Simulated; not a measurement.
Base system: TiS₂ in the CdI2 type structure (space group P-3m1, No. 164; layered, stacked along the Cartesian z axis).

```yaml
crystal:
  lattice:
    - [3.40998, 0.00000, 0.00000]
    - [-1.70499, 2.95313, 0.00000]
    - [0.00000, 0.00000, 5.74070]
  atoms:
    - { symbol: Ti, position: [0.00000, 0.00000, 0.00000] }
    - { symbol: S, position: [0.33333, 0.66667, 0.24491] }
    - { symbol: S, position: [0.66667, 0.33333, 0.75509] }
```

Cartesian axes are those of the cell as printed.

Method: r2SCAN+rVV10 (PAW, spin-orbit coupling left out).

Now apply this change: biaxial strain +3.36 %, plane normal [001], relaxed out of plane (Cartesian); in-plane vectors clamped, the third vector and the atoms free.

Task: Estimate the effect on the ratio −ε⊥/ε∥ and in-plane stress.

Result: The ratio −ε⊥/ε∥ amounts to 0.50; the mean in-plane stress (compression positive) comes out as -5.4 GPa.

No phonon test of stability was made. All final runs are without spin polarisation.
